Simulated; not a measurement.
# Several settings converged on a (001) slab of Ag2F (cut from a parent of space group no. 164; 6 atoms in the cell)

```
CELL_PARAMETERS angstrom
      3.00408     0.00000     0.00000
     -1.50204     2.60161     0.00000
      0.00000     0.00000    23.26432
ATOMIC_POSITIONS crystal
  Ag 0.33333 0.66667 0.30089
  Ag 0.66667 0.33333 0.45226
  F  0.00000 0.00000 0.37657
  Ag 0.33333 0.66667 0.54774
  Ag 0.66667 0.33333 0.69911
  F  0.00000 0.00000 0.62343
```

Base method: PBEsol, default PAW files made with PBE (plane waves).

Base settings: basis.ecutwfc = 420 eV; kpoints.mp_grid.grid = 11 11 1; hamiltonian.xc = pbesol; hamiltonian.pseudopotentials = {kind: paw} (the program's default PAW files); scf.occupations.method = gaussian; scf.occupations.width = 0.1 eV.

The count of work is k-points × plane waves × bands × iterations; it is no time. 

**The k-point mesh**

Only quantities that move along the ladder and can be compared are tabulated.

| kpoints.mp_grid.grid | free energy less the last step's (meV/atom) | largest difference of a force vector from the last step's (eV/Å) | count of work / last |
|---|---|---|---|
| 3 3 1 | 44.03 | 0.687 | 0.040 |
| 4 4 1 | 12.12 | 0.598 | 0.054 |
| 5 5 1 | 13.34 | 0.154 | 0.055 |
| 6 6 1 | -8.63 | 0.049 | 0.077 |
| 7 7 1 | 16.26 | 0.103 | 0.098 |
| 8 8 1 | 0.38 | 0.013 | 0.098 |
| 9 9 1 | 2.39 | 0.087 | 0.13 |
| 11 11 1 | -1.97 | 0.055 | 0.18 |
| 13 13 1 | -0.63 | 0.032 | 0.21 |
| 15 15 1 | 0.14 | 0.047 | 0.26 |
| 17 17 1 | 1.16 | 0.003 | 0.32 |
| 20 20 1 | -0.12 | 0.023 | 0.38 |
| 24 24 1 | 0.40 | 0.005 | 0.60 |
| 28 28 1 | 0.09 | 0.029 | 0.69 |
| 32 32 1 | 0.00 | 0.000 | 1.0 |

Coarsest kpoints.mp_grid.grid that holds the free energy within 5 meV/atom of the last step, with all finer ones: 8 8 1, at 0.098 of the last step's count of work; the step before is off by 16 meV/atom.

Coarsest kpoints.mp_grid.grid that holds the forces within 0.02 eV/Å: not settled: the last two steps still differ by 0.029 eV/Å, over half the tolerance, so the ladder does not show it.

**The depth of the slab**

On a (001) slab of Ag2F (cut from a parent of space group no. 164; 3 atoms in the cell), and deeper slabs.

Surface energy = (E_slab − N e_bulk)/2A, with e_bulk from the bulk crystal on its finest mesh (650 k-points); errors per atom of slab and bulk, whose meshes differ, grow with N. The bulk cell stands at -3.5 GPa at this level, so the slab is strained in the plane.

The mesh stays at the base's 11 11 1, where the 6-atom slab's free energy is still 2 meV/atom off that of the finest mesh. In surface energy this is of the order of the differences between the depths below, so they can come from the mesh as well as from the depth.

Only quantities that move along the ladder and can be compared are tabulated.

```tsv
atoms	unrelaxed surface energy (J/m²)	count of work / last
3	1.427	0.077
6	1.397	0.23
9	1.400	0.39
12	1.402	0.69
15	1.404	1.0
```

At this fixed mesh, the slabs from 6 atoms on lie within 0.02 J/m² of the last step, and the 3-atom slab is off by 0.023 J/m². That is too close to the tolerance, given the mesh's error, to settle which depth is enough.

On the base run: the starting cell comes from a database of computed structures (which also holds hypothetical and non-ambient phases and stackings), without a prior relaxation at this level. The slab is cut from that crystal, and its faces are unrelaxed. Its lattice was rescaled by up to half a per cent. Spin polarisation is off, though cut faces can carry moments; the slab shows no gap.

Keys are those of the program.
